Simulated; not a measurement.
monolayer 1T HfS2 under biaxial strain, atoms relaxed at each strain; no spin-orbit coupling. Depth of the conduction edge below the vacuum level, read on the runs' k-meshes; the valley that forms the edge may change with strain.

The numbers are results of PBE (plane waves to 420 eV, PAW), not measurements.

```
run   strain (%)  conduction edge below vacuum (eV)
----  ----------  ---------------------------------
-4 %          -4                               5.29
-2 %          -2                               5.19
+0 %           0                               5.10
+2 %           2                               5.01
+4 %           4                                  ?
+6 %           6                               4.83
```

Problem. Fit a straight line y = a·x + b by least squares to the 5 complete rows (x: strain (%); y: conduction edge below vacuum (eV)).

Solution. the means are x̄ = 0.40 and ȳ = 5.0840; Σ(x − x̄)² = 59.200 and Σ(x − x̄)(y − ȳ) = -2.7080, so a = -0.046 and b = ȳ − a·x̄ = 5.102. The largest residual is 0.005. The edge moves by 0.046 eV on the absolute scale for each 1 % of biaxial strain.

Problem. What does the line predict for the withheld row, +4 %, and what did the calculation give?

Solution. the line gives 4.92; the calculation gave 4.92, a miss of 0.00, of the size of the fitted rows' scatter and rounding.
